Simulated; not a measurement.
Response to strain in NbAs

The parent structure is NbAs (space group I4_1md, No. 109; relaxed with 0.1 eV smearing).

```yaml
crystal:
  lattice:
    - [-1.73693, 1.73693, 5.87465]
    - [1.73693, -1.73693, 5.87465]
    - [1.73693, 1.73693, -5.87465]
  atoms:
    - { symbol: Nb, position: [0.99889, 0.99889, 0.00000] }
    - { symbol: Nb, position: [0.74889, 0.24889, 0.50000] }
    - { symbol: As, position: [0.41711, 0.41711, 0.00000] }
    - { symbol: As, position: [0.16711, 0.66711, 0.50000] }
```

Cartesian axes are those of the cell as printed.

Strains are applied to the cell and any free atomic positions relax; under biaxial strain the out-of-plane vector relaxes too.

Calculations: Kohn–Sham DFT with the PBE functional, run with PAW and 420 eV plane waves, scalar-relativistic without spin-orbit coupling.

Notes on the quantities. pressure: mean of the normal stresses, compression positive; energy relative to the base: free energy F.

| change | pressure | energy relative to the base | shortest interatomic distance | space group |
|---|---|---|---|---|
| base | 0.0 GPa | 0 meV/atom | 2.631 Å | I4_1md (No. 109) |
| biaxial strain +1.94 %, plane normal [001], relaxed out of plane | -3.7 GPa | +12 meV/atom | 2.642 Å | I4_1md (No. 109) |
| isotropic strain −2.35 % | [?] | +49 meV/atom | 2.572 Å | I4_1md (No. 109) |
| isotropic strain +0.15 % | -0.7 GPa | +0.2 meV/atom | 2.635 Å | I4_1md (No. 109) |
| isotropic strain +0.95 % | -4.3 GPa | +7.1 meV/atom | 2.655 Å | I4_1md (No. 109) |
| isotropic strain +1.79 % | -7.7 GPa | [?] | 2.676 Å | I4_1md (No. 109) |
| uniaxial strain ε_xx = +4.87 % | -7.2 GPa | [?] | 2.655 Å | Imm2 (No. 44) |

Problem. Fill in the withheld entries from the trend.

Solution. 
- isotropic strain −2.35 %, pressure: 13.6 GPa
- isotropic strain +1.79 %, energy relative to the base: +24 meV/atom
- uniaxial strain ε_xx = +4.87 %, energy relative to the base: +32 meV/atom

Whether these cells are dynamically stable was not tested. The final runs are not spin-polarised.
